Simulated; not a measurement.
Start from AlAs in the zinc blende structure (space group F-43m, No. 216; a = 5.677 Å).

One thing is altered: full substitution Al → Ga; the structure is relaxed again.

Levels (PAW, earlier PAW set): r2SCAN (500 eV, spin-orbit coupling left out); HSE06 (420 eV, no spin-orbit coupling); HSE06+SOC (420 eV, with spin-orbit coupling).

One geometry, relaxed with r2SCAN, under each level:

The valence-band top lists the three highest levels at Γ (Kramers pairs under SOC), from the VBM.

```json
[
 {"level": "r2SCAN", "band gap": "0.97 eV", "lowest conduction level above the VBM at special points": "Γ 0.97 eV; L 1.36 eV; X 1.78 eV", "valence-band top at Γ": "0.00, 0.00, 0.00 eV"},
 {"level": "HSE06", "band gap": "1.37 eV", "lowest conduction level above the VBM at special points": "Γ 1.37 eV; L 1.74 eV; X 2.07 eV", "valence-band top at Γ": "–"},
 {"level": "HSE06+SOC", "band gap": "1.25 eV", "lowest conduction level above the VBM at special points": "Γ 1.25 eV; L 1.62 eV; X 1.95 eV", "valence-band top at Γ": "0.00, 0.00, -0.36 eV"}
]
```

Single points use the geometry relaxed with r2SCAN. The spin-orbit shifts are approximate. Whether these cells are dynamically stable was not tested.
